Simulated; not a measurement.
A stack in vacuum: Zr-slab (1×1, four close-packed layers in hcp stacking) on MoS2 (1×1), started at antiparallel, shifted by (1/3,2/3) (MoS2 trigonal-prismatic (1H); facing atoms over hollows or bridges; layers strained to one cell); the local minimum reached from a spacing of 2.9 Å, and another start can end elsewhere.

Levels used, each named beside its values: PBE+D3(BJ) (plane waves to 420 eV, PAW); PBE (plane waves to 420 eV, PAW); r2SCAN (plane waves to 500 eV, PAW). Geometries and values that name no level are of the first. Scalar-relativistic, without spin–orbit coupling; the runs are not spin-polarised. Its k-point mesh 15×15×1, Fermi–Dirac width 0.05 eV. A dipole correction is on.

Q: Predict its spacing, binding and band alignment.

A: 
| Property | Value |
|---|---|
| gap between facing atomic planes | 2.02 Å |
| step of the vacuum level across the stack (top less bottom) | -0.59 eV |
| in-plane strain of Zr-slab against the same thin slab relaxed alone | +0.1 % |
| interaction energy of the frozen layers | -156.1 meV/Å² |
| interaction energy without the D3 term at this geometry | -84.8 meV/Å² |
| interaction energy at r2SCAN, without a dispersion term, at this geometry | -106.8 meV/Å² |
| spacing and interaction energy when relaxed at plain PBE | 2.1 Å and -89.3 meV/Å² |
| work functions of the lower and upper faces | 4.86 and 4.27 eV |
| estimate of the barrier from a rigid shift of the sheet's edges | withheld, since binding this strong or this close can mix the sheet's bands with the metal's |
| work function of the free Zr-slab face | 4.25 eV |
| electron barrier by the Schottky–Mott rule, from the layers frozen as in the stack | -0.01 eV |
